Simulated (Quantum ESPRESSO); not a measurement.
A self-consistent single point of ZnSO5 (C2/c, 14 atoms in the cell) with Quantum ESPRESSO.

Level of theory: PBEsol, GBRV 1.5 ultrasoft (PBESOL) pseudopotentials (plane waves; Quantum ESPRESSO).

```
CELL_PARAMETERS angstrom
      3.43900    -3.88911     0.00000
      3.43900     3.88911     0.00000
     -3.38117     0.00000     6.51509
ATOMIC_POSITIONS crystal
  Zn 0.00000 0.00000 0.00000
  Zn 0.00000 0.00000 0.50000
  S  0.65952 0.34048 0.75000
  S  0.34048 0.65952 0.25000
  O  0.10473 0.89527 0.75000
  O  0.89527 0.10473 0.25000
  O  0.86657 0.33221 0.65074
  O  0.13343 0.66779 0.34926
  O  0.66779 0.13343 0.84926
  O  0.33221 0.86657 0.15074
  O  0.72238 0.62082 0.90032
  O  0.27762 0.37918 0.09968
  O  0.37918 0.27762 0.59968
  O  0.62082 0.72238 0.40032
```

Reference input (self-consistent single point, DFT, PBEsol, plane waves, GBRV 1.5 ultrasoft (PBESOL) pseudopotentials): ecutwfc = 50 Ry; ecutrho = 250 Ry; occupations = smearing; smearing = gauss; degauss = 0.019992 Ry; potentials = {Zn: zn_pbesol_v1.uspp.F.UPF, S: s_pbesol_v1.4.uspp.F.UPF, O: o_pbesol_v1.2.uspp.F.UPF}; K_POINTS = automatic 6 6 4 0 0 0; conv_thr = 1e-11 Ry; mixing_beta = 0.5. This run's input differs from it in these lines:

```diff
@@ -16,3 +16,3 @@
     smearing = 'gauss'
-    degauss = 0.019992
+    degauss = 0.0073499
 /
```

The program printed (abridged):

```
     Self-consistent Calculation

     iteration #  1     ecut=    50.00 Ry     beta= 0.50

     total energy              =   -1289.44197750 Ry
     estimated scf accuracy    <       5.37518452 Ry

     iteration #  2     ecut=    50.00 Ry     beta= 0.50

     total energy              =   -1291.63225132 Ry
     estimated scf accuracy    <       5.51143688 Ry

     iteration #  3     ecut=    50.00 Ry     beta= 0.50

     total energy              =   -1291.95872488 Ry
     estimated scf accuracy    <       3.46262573 Ry

   [... 12 blocks of this kind left out ...]

     iteration # 16     ecut=    50.00 Ry     beta= 0.50

     total energy              =   -1292.15467095 Ry
     estimated scf accuracy    <          3.3E-11 Ry

     iteration # 17     ecut=    50.00 Ry     beta= 0.50
     End of self-consistent calculation

     the Fermi energy is     3.1349 ev

!    total energy              =   -1292.15467095 Ry
     estimated scf accuracy    <          1.5E-12 Ry
     smearing contrib. (-TS)   =      -0.00822699 Ry
     internal energy E=F+TS    =   -1292.14644396 Ry

     convergence has been achieved in  17 iterations

     Forces acting on atoms (cartesian axes, Ry/au):

     atom    1 type  1   force =     0.00000000    0.00000000   -0.00000000
     atom    2 type  1   force =     0.00000000    0.00000000    0.00000000
     atom    3 type  2   force =     0.00000000    0.01010308    0.00000000
     atom    4 type  2   force =     0.00000000   -0.01010308    0.00000000
     atom    5 type  3   force =     0.00000000    0.02578939    0.00000000
   [... lines left out ...]

     Total force =     0.149903     Total SCF correction =     0.000002

          total   stress  (Ry/bohr**3)                   (kbar)     P=       14.45
   0.00015973  -0.00000000   0.00014706           23.50       -0.00       21.63
  -0.00000000   0.00018965   0.00000000           -0.00       27.90        0.00
   0.00014706  -0.00000000  -0.00005460           21.63       -0.00       -8.03

   JOB DONE.
```

The run converged in 17 iterations. Against the reference run the free energy goes up by 20.6 meV/atom, the pressure goes from 1.83 to 1.45 GPa and the largest force goes from 1.388 to 1.470 eV/Å.

The starting cell comes from a database of computed structures (which also holds hypothetical and non-ambient phases and stackings), without a prior relaxation at this level. It has the framework of the monohydrate ZnSO4·H2O (kieserite type) with the hydrogen atoms missing, so it is best read as a hypothetical, electron-poor cell. The run has no spin polarisation, and a magnetic state with moments on oxygen, which may lie lower, was not tried. Its lattice was rescaled by a random factor within 2.5 % of one. Forces in this geometry exceed 1 eV/Å. The run gives no clean gap (levels at the Fermi energy touch, overlap or are partly filled at this smearing), which alone does not show that the compound is a metal.

Cost on one core of a shared machine: roughly 10 min.
